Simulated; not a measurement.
Base system: TiC in the rock salt structure (space group Fm-3m, No. 225; relaxed with 0.1 eV smearing).

```
CELL_PARAMETERS angstrom
      0.00000     2.16652     2.16652
      2.16652     0.00000     2.16652
      2.16652     2.16652     0.00000
ATOMIC_POSITIONS crystal
  C  0.00000 0.00000 0.00000
  Ti 0.50000 0.50000 0.50000
```

Cartesian axes are those of the cell as printed.

Computed with PBE (plane waves to 420 eV, PAW, without spin-orbit coupling).

One change was made to it. Results:

| quantity | base | after |
|---|---|---|
| pressure | 0.0 GPa | 4.7 GPa |
| volume per atom | 10.17 Å³ | 9.99 Å³ |
| energy relative to the base (free energy F) | 0 meV/atom | +5.2 meV/atom |

Task: What was done to the base? (Uniaxial strains hold the other cell strains at zero; the biaxial strain lets the cell relax out of plane.)
A. uniaxial strain ε_zz = −1.73 %
B. uniaxial strain ε_xx = −0.83 %
C. uniaxial strain ε_xx = −0.92 %
D. isotropic strain −5.76 %
E. biaxial strain −1.78 %, plane normal [111]

Result: A, uniaxial strain ε_zz = −1.73 %. For comparison, the energy relative to the base in the other runs: biaxial strain −1.78 %, plane normal [111] gives +11 meV/atom; isotropic strain −5.76 % gives +0.283 eV/atom; uniaxial strain ε_xx = −0.83 % gives +1.2 meV/atom; uniaxial strain ε_xx = −0.92 % gives +1.4 meV/atom.

No symmetry-breaking start was tried, so stability is untested. At the isotropic strain of −5.76 % (63 GPa) the real material may have changed phase. Run without spin polarisation: TiC.

The program is an electronic-structure code.
